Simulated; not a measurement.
Unnamed-code run on MoS2 (R3m, 3 atoms in the cell; the metallic 1T type with octahedral Mo, not the semiconducting 3R phase): self-consistent single point.

Computed with PBEsol, default PAW files made with PBE (plane waves; the unnamed code).

```
CELL_PARAMETERS angstrom
      1.60286     0.92541     6.35696
     -1.60286     0.92541     6.35696
      0.00000    -1.85083     6.35696
ATOMIC_POSITIONS crystal
  Mo 0.00262 0.00262 0.00262
  S  0.24885 0.24885 0.24885
  S  0.75115 0.75115 0.75115
```

Reference input (self-consistent single point, DFT, PBEsol, plane waves, default PAW files made with PBE): basis.ecutwfc = 30.9 Ry; kpoints.mp_grid.grid = 12 12 12; hamiltonian.xc = pbesol; hamiltonian.pseudopotentials = {kind: paw} (the program's default PAW files); scf.occupations.method = fermi_dirac; scf.occupations.width = 0.0073 Ry. This run's input differs from it in these lines:

Unnamed-code input:
```diff
@@ -13,3 +13,3 @@
   mp_grid:
-    grid: [12, 12, 12]
+    grid: [18, 18, 18]
 hamiltonian:
@@ -20,4 +20,3 @@
   occupations:
-    method: fermi_dirac
-    width: 0.0073 Ry
+    method: tetrahedron
 output:
```

Log, with long lists cut:

```
SCF iter   1: F=—  HF=-6669.248264 eV  |F-HF|=—  |Δ(HF+E_count)|=         —  Δρ=5.55e-3  dr2=1.30e-2  ethr=1.77e-3  ⟨swp⟩=6.0  Hψ=54891  notcnv=0
all-band conjugate gradients solve this SCF's bands
preconditioner: auto → Kerker (q_TF=auto, 2.397 Å⁻¹)
SCF iter   2: F=—  HF=-6669.246540 eV  |F-HF|=—  |Δ(HF+E_count)|=   1.72e-3  Δρ=2.96e-3  dr2=4.53e-3  ethr=5.00e-5  ⟨swp⟩=2.4  Hψ=20066  notcnv=0
SCF iter   3: F=—  HF=-6669.245785 eV  |F-HF|=—  |Δ(HF+E_count)|=   7.54e-4  Δρ=8.57e-4  dr2=6.50e-4  ethr=1.74e-5  ⟨swp⟩=2.9  Hψ=18728  notcnv=0
   [... lines left out ...]
SCF iter   7: F=—  HF=-6669.245711 eV  |F-HF|=—  |Δ(HF+E_count)|=   5.22e-7  Δρ=1.57e-5  dr2=3.83e-7  ethr=2.24e-8  ⟨swp⟩=2.0  Hψ=16064  notcnv=0
SCF iter   8: F=-6669.245711 eV  HF=-6669.245711 eV  |F-HF|=2.75e-9  |Δ(HF+E_count)|=   1.37e-8  Δρ=6.05e-6  dr2=2.85e-8  ethr=3.85e-10  ⟨swp⟩=5.0  Hψ=36120  notcnv=0
the band table was not solved further: it holds the bands as the self-consistency loop left them (on a frozen-density pass, as that pass's own solve left …
SCF 1 converged in 8 iterations: F = -6669.245711 eV  dr2 = 2.85e-8
Stability not checked (fill_not_monotonic)
Free energy (F): -6669.245711 eV
Internal energy: -6669.245708 eV  (E = F + TS)
E sigma→0 (E₀):  -6669.245711 eV
Entropy (-TS):   -0.000002 eV (-0.001 meV/atom)
Fermi energy:    10.136985 eV
--- Forces (eV/Å), atoms counted from 1 ---
  atom   1  Mo     0.00000000    -0.00000000    -0.95077306
  atom   2  S      0.00000000     0.00000000     1.17465146
  atom   3  S      0.00000000    -0.00000000    -0.22382472
--- Stress (GPa, compression-positive) ---
       -7.564491       0.000000       0.000000
        0.000000      -7.564491       0.000000
        0.000000       0.000000      -7.681376
  P = ⅓ Tr σ = -7.6035 GPa (-76.035 kbar)
  The stress holds the Pulay correction. Without it, at fixed plane waves, as pw.x and ABINIT print it: P = -7.6149 GPa
```

The run converged in 8 iterations. Against the reference run the free energy rises by 6.6 meV/atom, the pressure goes from -7.46 to -7.60 GPa and the largest force goes from 1.186 to 1.175 eV/Å. The rise in free energy comes from the reference's smearing entropy (-TS = -15.1 meV/atom), which the tetrahedron method lacks: extrapolated to zero smearing, the energy is -6669.2429 eV in the reference and -6669.2457 eV here. In a metal, forces and stress under the tetrahedron method need not agree exactly with the energy, so their small changes don't measure the k-mesh alone.

The starting cell comes from a database of computed structures (which also holds hypothetical and non-ambient phases and stackings), without a prior relaxation at this level. Its lattice was rescaled by up to half a per cent. One atom was moved a little off its site on purpose. Spin polarisation is off. With a pressure of about -8 GPa the cell is away from its equilibrium volume at this level. Forces in this geometry exceed 1 eV/Å. The unnamed code's pressure includes its estimate of the finite-basis (Pulay) stress.

Cost on one core of a shared machine: roughly 40 s.
